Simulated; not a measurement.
The structure below was relaxed with the program, PBE, PAW, cutoff 420 eV, no spin-orbit coupling, earlier PAW set.

```xyz
9
Lattice="6.6287 0.0000 0.0000 -3.3144 5.7406 0.0000 0.0000 0.0000 8.0280" Properties=species:S:1:pos:R:3 pbc="T T T"
Si     3.0088     0.0000     6.6900
Si    -1.5044     2.6057     1.3380
Si     1.8100     3.1350     4.0140
Te     1.3143     1.8570     6.1846
Te     4.3634     0.2097     0.8326
Te     4.2654     3.6739     3.5086
Te    -2.0001     3.8837     7.1954
Te     0.9511     2.0667     1.8434
Te     1.0490     5.5309     4.5194
```

### Question
Find the space group and the Wyckoff positions.

### Answer
Space group P3₁21 (No. 152); a = b = 6.6287 Å, c = 8.0280 Å, α = β = 90.00°, γ = 120.00°

| atom | site | symmetry | x | y | z |
|---|---|---|---|---|---|
| Si | 3b | .2. | 0.5461 | 0.5461 | 0.5000 |
| Te | 6c | 1 | 0.6765 | 0.0365 | 0.1037 |

Whether these cells are dynamically stable was not tested. The cell was made from SiO2 by this change: O → Te; the result is a hypothetical phase, not in the database extracts checked.
